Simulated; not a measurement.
An input for Ru 8H (hcccccch) (a stacking that need not occur in nature):

Input:
```yaml
crystal:
  lattice:
    - [2.695341341, 0.0, 0.0]
    - [-1.34767067, 2.334234071, 0.000000019]
    - [0.0, 0.00000014, 17.60589611]
  atoms:
    - { symbol: Ru, position: [0.0, 0.0, 0.0] }
    - { symbol: Ru, position: [0.6666667, 1.3333333, 0.125] }
    - { symbol: Ru, position: [0.3333333, 0.6666667, 0.25] }
    - { symbol: Ru, position: [0.0, 0.0, 0.375] }
    - { symbol: Ru, position: [0.6666667, 1.3333333, 0.5] }
    - { symbol: Ru, position: [0.3333333, 0.6666667, 0.625] }
    - { symbol: Ru, position: [0.0, 0.0, 0.75] }
    - { symbol: Ru, position: [0.6666667, 1.3333333, 0.875] }
basis:
  ecutwfc: 420
  ecutrho_ratio: 4
  xc_grid: 2
kpoints:
  mp_grid: { grid: [27, 27, 6] }
hamiltonian:
  xc: pbe
  dispersion: none
  pseudopotentials: { kind: paw }
scf:
  n_extra_bands: 23
  occupations: { method: fermi_dirac, width: 0.1 }
output:
  forces: true
  stress: true
relax:
  f_tol: 0.01
  max_steps: 60
  cell: { stress_tol: 0.03 }
```

Computed with PBE (plane waves to 420 eV, PAW). No spin–orbit coupling; the runs are not spin-polarised. Its k-point mesh 27×27×6, Fermi–Dirac width 0.1 eV.

Question: What does the end of the output print (band table and long remarks left out, numbers rounded to eight decimals)?

Answer: 
```
SCF converged after 8 iterations
Free energy (F): -47028.956189 eV
Harris-Foulkes:  -47028.956189 eV  (|F-HF|=0.00e0)
Internal energy: -47028.681109 eV  (E = F + TS)
E sigma→0 (E₀):  -47028.818649 eV
Entropy (-TS):   -0.275080 eV (-34.385 meV/atom)
Fermi energy:    22.944958 eV
--- Per-component energies (eV) ---
  E_band       = -483.506813
  E_kinetic    = 4110.338312
  E_local      = -10235.289562  (includes V_loc(G=0)·N_el)
  E_nonlocal   = 2744.493734
  E_hartree    = 3291.211154
  E_xc         = -1523.411318
  E_vxc        = -1912.501299  (∫ρ·V_xc dr)
  E_paw        = -27685.614260  (= ΣΔE_a)
  E_vpaw       = -1772.968787  (= ΣTr[D̂ρ^β])
  E_aug_tail   = -0.001522  (compensation charges beyond the density's cutoff)
  E_ewald      = -17730.407648
  E_smearing   = -0.275080  (= −TS)
  E_closure    = 0.000000  (closes the sum)
  Σ components = -47028.956189   (vs F -47028.956189, Δ=0.00e0)
--- Forces (eV/Å), atoms counted from 1 ---
  atom   1  Ru     0.00000000    0.00000000     0.00157497
  atom   2  Ru    0.00000000    0.00000000     0.00015168
  atom   3  Ru    0.00000000     0.00000000    -0.00086444
  atom   4  Ru     0.00000000     0.00000000    -0.00046224
  atom   5  Ru    0.00000000    0.00000000     0.00046224
  atom   6  Ru     0.00000000    0.00000000     0.00086444
  atom   7  Ru     0.00000000     0.00000000    -0.00015168
  atom   8  Ru    0.00000000     0.00000000    -0.00157497
  max |Σ_I F_I| component: 4.63e-18 eV/Å
--- Stress (GPa, compression-positive) ---
       -0.004311      0.000000      0.000000
       0.000000      -0.004311      0.000000
       0.000000      0.000000       0.002884
  P = ⅓ Tr σ = -0.0019 GPa (-0.019 kbar)
--- Relaxed structure (6 steps of the walk, 6 accepted, 1 SCFs on fresh bases) ---
  F+E_penalty+E_count = -47028.95618895 eV   max|allowed force component| = 1.575e-3 eV/Å   (the final SCF, on the basis selected at the relaxed cell)
  cell:  # Å, volume = 110.6647 Å³
    - [2.70336249, 0.0, 0.0]
    - [-1.35168124, 2.34118059, 0.0]
    - [0.0, -1.64215030e-9, 17.48517551]
  atoms:
    - { symbol: Ru, position: [0.0, 0.0, -0.00187788] }
    - { symbol: Ru, position: [0.66666667, 1.33333333, 0.12251324] }
    - { symbol: Ru, position: [0.33333333, 0.66666667, 0.24942777] }
    - { symbol: Ru, position: [0.0, 0.0, 0.37435832] }
    - { symbol: Ru, position: [0.66666667, 1.33333333, 0.50064168] }
    - { symbol: Ru, position: [0.33333333, 0.66666667, 0.62557223] }
    - { symbol: Ru, position: [0.0, 0.0, 0.75248676] }
    - { symbol: Ru, position: [0.66666667, 1.33333333, 0.87687788] }
```

Cost: very roughly 22 core-minutes.
